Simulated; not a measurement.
**WSi2 (model structure, from the AlB2 type, P6/mmm, No. 191): properties by level of theory**

```json
[
 {"level (code)": "PBE", "lattice constant a (Å)": "4.343", "lattice parameter c (Å)": "2.592", "formation enthalpy (eV/atom)": "0.333"},
 {"level (code)": "PBEsol", "lattice constant a (Å)": "?", "lattice parameter c (Å)": "?", "formation enthalpy (eV/atom)": "0.236"},
 {"level (code)": "PBE-D3(BJ)", "lattice constant a (Å)": "4.289", "lattice parameter c (Å)": "?", "formation enthalpy (eV/atom)": "0.214"}
]
```

Problem. Some entries are withheld; supply them.

Solution. 
- PBEsol, lattice constant a (Å): 4.305
- PBEsol, lattice parameter c (Å): 2.571
- PBE-D3(BJ), lattice parameter c (Å): 2.568

The program's density-functional and Hartree–Fock values are scalar-relativistic unless marked +SOC, with PAW data made under PBE.

Static lattice: no zero-point or thermal effects.

A model structure was made by putting elements into a prototype or built by hand; it is no filed structure, need not be a known phase, and can be a saddle point held by its symmetry.
